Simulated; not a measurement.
Here is the system:

```yaml
crystal:
  lattice:
    - [3.46764, 0.00000, 0.00000]
    - [-1.73382, 3.00306, 0.00000]
    - [0.00000, 0.00000, 13.63989]
  atoms:
    - { symbol: Te, position: [0.33333, 0.66667, 0.88342] }
    - { symbol: Te, position: [0.66667, 0.33333, 0.11658] }
    - { symbol: Te, position: [0.66667, 0.33333, 0.38342] }
    - { symbol: Te, position: [0.33333, 0.66667, 0.61658] }
    - { symbol: W, position: [0.33333, 0.66667, 0.25000] }
    - { symbol: W, position: [0.66667, 0.33333, 0.75000] }
```

Calculation: PBEsol+D3BJ with spin-orbit coupling, rigid bands (plane waves, PAW). Condition of this run: hydrostatic pressure -2 GPa (the target of the relaxation). How the cell was made: cell and atoms relaxed with PBEsol+d3bj, then loaded as said.

Q: What conductivity effective mass do dilute electrons have at 300 K?

A: 0.39 (x), 0.39 (y), 0.38 (z) mₑ.

Q: Predict the hole conductivity mass (n e² τ/σ) at 300 K, by direction if it differs.

A: 0.59 (x), 0.59 (y), 0.93 (z) mₑ.

Q: And the band gap?

A: 0.53 eV at this level; semilocal functionals usually fall short of the measured gap.

Rigid bands, one relaxation time for all states, no polarons. Geometry: cell and atoms relaxed with PBEsol+D3(BJ).

WTe2 under load (space group P6_3/mmc) is not the form stable at room temperature and pressure; it is a metastable, high-pressure, high- or low-temperature or hypothetical form. PBEsol with a dispersion correction tends to overbind, so the cell can be several per cent short, in bad cases over ten, which usually narrows a gap: WTe2 under load (space group P6_3/mmc).
